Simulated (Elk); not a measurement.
Band structure of MnSb (P6_3/mmc, 4 atoms in the cell).

```yaml
crystal:
  lattice:
    - [4.09139, 0.00000, 0.00000]
    - [-2.04570, 3.54325, 0.00000]
    - [0.00000, 0.00000, 5.70098]
  atoms:
    - { symbol: Mn, position: [0.00000, 0.00000, 0.00000], spin: 4.0 }
    - { symbol: Mn, position: [0.00000, 0.00000, 0.50000], spin: 4.0 }
    - { symbol: Sb, position: [0.66667, 0.33333, 0.75000] }
    - { symbol: Sb, position: [0.33333, 0.66667, 0.25000] }
```
(The spins are starting values, not results.)

Level of theory: Elk with PBE, all-electron FP-LAPW, Elk's shipped species files, default APW+lo basis.

Settings: xctype = 20; spinpol = true; swidth = 0.00367493 Ha; ngridk = 5 5 3; reducebf = 0.5; rmtscf = 0.98; nempty = 12 per atom; maxscl = 100; bfcmt = [[0.0, 0.0, -2.0], [0.0, 0.0, -2.0], [0.0, 0.0, 0.0], [0.0, 0.0, 0.0]].

The starting cell comes from a database of computed structures (which also holds hypothetical and non-ambient phases and stackings), without a prior relaxation at this level. Its lattice was rescaled by a random factor within 2.5 % of one. Spin-orbit coupling is off. The magnetic order is the one reached from the typed start; others were not searched systematically. Values depend on the basis (sphere radii, cutoffs, local orbitals), which need not be converged.

Levels in eV from the Fermi level, bands 23 to 30 of the first spin channel:
```
point     23     24     25     26     27    28    29    30
-----  -----  -----  -----  -----  -----  ----  ----  ----
Γ      -2.54  -1.00  -0.11  -0.11   0.23  0.23  0.68  0.68
M      -2.86  -2.48  -2.17  -2.09  -1.15  0.45  0.63  0.74
K      -3.51  -2.42  -2.42  -1.98  -0.24  0.58  0.58  0.64
A      -1.68  -1.68  -1.68  -1.68   0.45  0.45  0.45  0.45
L      -2.07  -2.07  -1.62  -1.61   0.26  0.26  0.80  0.80
H      -4.12  -4.12  -1.30  -1.30   0.41  0.41  0.61  0.61
```

Bands cross the Fermi level along this path, so the cell is metallic at this level.

The net moment of the cell came out as 6.42 μB.
